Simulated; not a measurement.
# Hypothetical NiAs type SbAs: element substitutions

Base system: SbAs in the NiAs type structure (space group P6_3/mmc, No. 194; a = 3.975 Å, c = 7.342 Å; As sits on the Ni site and Sb on the As site of the prototype; a hypothetical phase, not in the database extracts checked).

Each row replaces one element on all its sites; cell and atoms are relaxed.

Levels (PAW): PBE (420 eV, no spin-orbit coupling); r2SCAN (500 eV, spin-orbit coupling left out).

The base cell above is that of PBE; each level relaxes its own structures.

| case | c/a ratio, PBE | c/a ratio, r2SCAN |
|---|---|---|
| Sb → Te | 1.863 | (withheld) |
| As → Bi | 1.763 | (withheld) |
| Sb → Bi | 1.778 | 1.800 |

Question: What belongs in the blanks?

Answer: 
- Sb → Te, c/a ratio, r2SCAN: 1.871
- As → Bi, c/a ratio, r2SCAN: 1.766

PBE lies below r2SCAN in every row, by 0.003 to 0.023. They put the cases in the same order.

No phonon test of stability was made. As relaxed here, TeAs, BiSb and BiAs are hypothetical phases, not in the database extracts checked. All final runs are without spin polarisation.
